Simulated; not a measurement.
**Pressure series in CdTe**

Start from CdTe in the rock salt structure (space group Fm-3m, No. 225; a = 6.022 Å; a model cell).

Cell and atoms are relaxed at each pressure.

Calculations: PBE-D3(BJ)/PAW, no spin-orbit coupling.

| change | shortest interatomic distance | density |
|---|---|---|
| base | 5.690 bohr | 7.30 g/cm³ |
| pressure −2 GPa | 5.769 bohr | 7.00 g/cm³ |
| pressure −1 GPa | 5.728 bohr | 7.16 g/cm³ |
| pressure 0.3 GPa | 5.680 bohr | 7.34 g/cm³ |
| pressure 0.7 GPa | 5.667 bohr | 7.39 g/cm³ |
| pressure 1.5 GPa | 5.642 bohr | 7.49 g/cm³ |
| pressure 3 GPa | 5.598 bohr | 7.66 g/cm³ |
| pressure 5 GPa | 5.547 bohr | 7.88 g/cm³ |
| pressure 7.5 GPa | 5.492 bohr | 8.12 g/cm³ |
| pressure 10 GPa | … | … |

What belongs in the blanks?


- pressure 10 GPa, shortest interatomic distance: 5.443 bohr
- pressure 10 GPa, density: 8.34 g/cm³

Load acts through the strain it causes; cell and atoms are relaxed under it. No phonon test of stability was made. No other phases were tried under pressure. The base started in Pnma and relaxed to Fm-3m at this level. The final runs are not spin-polarised. This is not the structure that CdTe has at room temperature and ambient pressure.
